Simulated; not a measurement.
Take HgS (space group P3_221, No. 154; a = 4.1387 Å, c = 9.4079 Å; made of chains) as the base.

The other end (x = 1) is HgO (space group P3_221, No. 154; a model cell, its experimental status unchecked; made of chains): 16.48 Å³/atom, gap 1.44 eV; this end may not be an ambient phase.

Level of theory: DFT with PBEsol, PAW potentials and a 420 eV plane-wave cutoff, no spin-orbit coupling.

Before the change:

* **Volume per atom**: 23.26 Å³
* **Band gap**: 1.23 eV

It is then changed as follows: O replaces 66.7 % of the S, ordered in a cell of 12 atoms (starting symmetry P1) and fully relaxed.

Tabulated Pauling electronegativity and covalent radius: S 2.58, 1.05 Å; O 3.44, 0.66 Å.

Starting cell:

```xyz
12
Lattice="-3.8513 0.0000 0.0000 0.0000 -6.6706 0.0000 1.9256 3.3353 8.7546" Properties=species:S:1:pos:R:3 pbc="T T T"
Hg    -1.1165     0.0000     5.8364
Hg     0.8091    -3.3353     5.8364
Hg    -1.3674    -4.3022     2.9182
Hg     0.5583    -0.9669     2.9182
Hg    -3.2930    -5.7037     0.0000
Hg    -1.3674    -2.3684     0.0000
S     -1.9262     0.0000     1.4591
O     -0.0006    -3.3353     1.4591
S     -0.9625     1.6671     7.2955
O      0.9631    -1.6682     7.2955
O     -2.8882    -5.0025     4.3773
O     -0.9625    -1.6671     4.3773
```

Problem. What does the calculation give for the gap character after the change?

Solution. The gap character (in this cell's own zone, which can be folded) is indirect, X → R₂–Γ (88 % along).

Problem. Predict the new volume per atom.

Solution. The volume per atom falls by 4.04 Å³ to 19.22 Å³.

Problem. What happens to the mixing energy?

Solution. The mixing energy comes out as +21 meV/atom (against an end that may be hypothetical).

Problem. Predict the new band gap.

Solution. The band gap increases by 0.08 eV, from 1.23 eV to 1.31 eV.

Problem. Predict the new mean first-shell distances.

Solution. The mean first-shell distances amounts to S–Hg 2.333 Å (end compound 2.387 Å), O–Hg 2.034 Å (end compound 2.028 Å).

These are small ordered cells, not random alloys; other orderings at the same x differ. With Hg present, leaving out spin-orbit coupling can change the band edges. Whether these cells are dynamically stable was not tested. No dispersion term is included in the PBEsol runs. k-point labels follow each cell's own Brillouin zone.
